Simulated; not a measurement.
# Zn₂SeS (P-4m2, No. 115, 4 atoms in the cell; start mp-1215430)

All values below come from dielectric-dependent PBEsol hybrid (PAW).

Run with plane-wave cutoff 460 eV, 6×6×6 k mesh, Fermi–Dirac smearing 0.01 eV, exact-exchange fraction 0.149 as found, scalar-relativistic PAW data made under PBE.

Cell (relaxed with PBEsol):

Zn₂SSe has the tetragonal space group P-4m2 (No. 115), Pearson symbol tP4. Cell: a = 3.8850 Å, b = 3.8850 Å, c = 5.4944 Å, α = 90.00°, β = 90.00°, γ = 90.00°. Zn on 2g is coordinated by 2 S at 2.338 Å and 2 Se at 2.422 Å (tetrahedral). Se on 1d has 4 Zn at 2.422 Å (tetrahedral). S on 1b is surrounded by 4 Zn at 2.338 Å (tetrahedral). (Neighbours: up to the widest gap in distance over summed covalent radii, below 1.35, at either atom; cation-cation and far metal-metal contacts left out.)

| Item | Value |
|---|---|
| band gap | 2.60 eV (on the SCF k mesh) (direct) |

Note: cell and atoms aren't relaxed at this level (largest force component 0.02 eV/Å).

Spin–orbit coupling is not included.

The computed numbers hold no vibrational or temperature effects.

Cost on a shared machine: very roughly 3 core-minutes.

A start named mp-… is a Materials Project structure, which need not be a measured phase.
